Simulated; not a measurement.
Hops of point defects in fcc Cu, with barriers counted from the start of each hop (row 4 ends 0.02 eV below its start in PBE): PBE bands (plane waves to 420 eV, PAW, climbing-image NEB) beside r2SCAN single points (500 eV) at the PBE geometries. Static nuclei, no finite-size correction. The rows are a random draw from the bands that converged and passed our checks of state and shape. Saddle orders were checked for a part of the study's bands only and are not shown. Vacancies start on their lattice site; split forms were not set up. Spin-orbit coupling is left out.

```json
[
 {"Row": "1", "Defect": "Ge-vacancy pair (Ge on Cu, Cu vacant), charge 0", "Route": "Ge changes places with the vacancy (Ge-vacancy distance between ideal sites 2.57 Å throughout)", "Hop (Å)": "2.39", "Cell and PBE mesh": "32 sites, 2×2×2 shifted", "r2SCAN k-points": "same mesh", "PBE barrier x (eV)": "0.46", "r2SCAN barrier y (eV)": "0.49"},
 {"Row": "2", "Defect": "Al-vacancy pair (Al on Cu, Cu vacant), charge 0", "Route": "Al changes places with the vacancy (Al-vacancy distance between ideal sites 2.57 Å throughout)", "Hop (Å)": "2.43", "Cell and PBE mesh": "32 sites, 3×3×3 shifted", "r2SCAN k-points": "same mesh", "PBE barrier x (eV)": "0.61", "r2SCAN barrier y (eV)": "0.64"},
 {"Row": "3", "Defect": "Cu vacancy, charge 0", "Route": "a nearby Cu jumps into the vacancy", "Hop (Å)": "2.51", "Cell and PBE mesh": "32 sites, 3×3×3 shifted", "r2SCAN k-points": "same mesh", "PBE barrier x (eV)": "0.76", "r2SCAN barrier y (eV)": "0.76"},
 {"Row": "4", "Defect": "Al-vacancy pair (Al on Cu, Cu vacant), charge 0", "Route": "a nearby Cu jumps into the vacancy (Al-vacancy distance between ideal sites 2.57 → 3.63 Å)", "Hop (Å)": "2.50", "Cell and PBE mesh": "32 sites, 3×3×3 shifted", "r2SCAN k-points": "same mesh", "PBE barrier x (eV)": "0.71", "r2SCAN barrier y (eV)": "0.70"},
 {"Row": "5", "Defect": "Zr-vacancy pair (Zr on Cu, Cu vacant), charge 0", "Route": "Zr changes places with the vacancy (Zr-vacancy distance between ideal sites 2.57 Å throughout)", "Hop (Å)": "1.76", "Cell and PBE mesh": "32 sites, 3×3×3 shifted", "r2SCAN k-points": "same mesh", "PBE barrier x (eV)": "0.18", "r2SCAN barrier y (eV)": "0.18"},
 {"Row": "6", "Defect": "Os-vacancy pair (Os on Cu, Cu vacant), charge 0", "Route": "Os changes places with the vacancy (Os-vacancy distance between ideal sites 2.57 Å throughout)", "Hop (Å)": "2.49", "Cell and PBE mesh": "32 sites, 2×2×2 shifted", "r2SCAN k-points": "same mesh", "PBE barrier x (eV)": "1.28", "r2SCAN barrier y (eV)": "1.34"},
 {"Row": "7", "Defect": "Re-vacancy pair (Re on Cu, Cu vacant), charge 0", "Route": "Re changes places with the vacancy (Re-vacancy distance between ideal sites 2.57 Å throughout)", "Hop (Å)": "2.46", "Cell and PBE mesh": "32 sites, 2×2×2 shifted", "r2SCAN k-points": "same mesh", "PBE barrier x (eV)": "1.28", "r2SCAN barrier y (eV)": "?"}
]
```

Task: Fit a straight line y = a x + b to rows 1 to 6, predict row 7, and compare with the computed value.

Result: Means: x̄ = 0.667, ȳ = 0.685 eV. Sums: Sxx = 0.670, Sxy = 0.698 eV². So a = Sxy/Sxx = 1.042 and b = ȳ − a x̄ = -0.010 eV, with a scatter of 0.02 eV about the line. Row 7: 1.042 × 1.28 − 0.010 ≈ 1.32 eV. The computed r2SCAN value is 1.35 eV, +0.03 eV from the line, about as far off as row 4 lies on the other side. The line only summarises these rows of one host.
